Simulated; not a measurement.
The reference is Ga₂O₃ in the corundum structure (space group R-3c, No. 167; a = 4.9846 Å, c = 13.4416 Å (hexagonal axes)). Axes: x lies along a and z along c of the hexagonal cell.

All numbers come from r2SCAN (plane waves to 500 eV, PAW, no SOC).

Strains are applied to the cell and any free atomic positions relax; under biaxial strain the out-of-plane vector relaxes too.

One change was made to it. Results:

| quantity | base | after |
|---|---|---|
| electron mass | 0.25 mₑ (at Γ) | 0.25 mₑ (at Γ) |
| energy relative to the base (free energy F) | 0 meV/atom | +1.7 meV/atom |
| shortest interatomic distance | 1.925 Å | 1.919 Å |
| band gap | 3.55 eV | 3.67 eV |

**Question.** Which change produced these results?
A. biaxial strain −2.75 %, plane normal [001], relaxed out of plane
B. biaxial strain −4.63 %, plane normal [001], relaxed out of plane
C. uniaxial strain ε_zz = −1.20 %
D. uniaxial strain ε_yy = −1.41 %

**Answer.** C, uniaxial strain ε_zz = −1.20 %. For comparison, the electron mass in the other runs: uniaxial strain ε_yy = −1.41 % gives 0.26 mₑ (at Γ); biaxial strain −2.75 %, plane normal [001], relaxed out of plane gives 0.26 mₑ out of plane, 0.27 mₑ in plane (at Γ); biaxial strain −4.63 %, plane normal [001], relaxed out of plane gives 0.25 mₑ out of plane, 0.29 mₑ in plane (at Γ).

Masses are band curvatures over ±0.01 Å⁻¹ around the edge. Stability against distortions was not tested.

The program is a code for electronic structure.
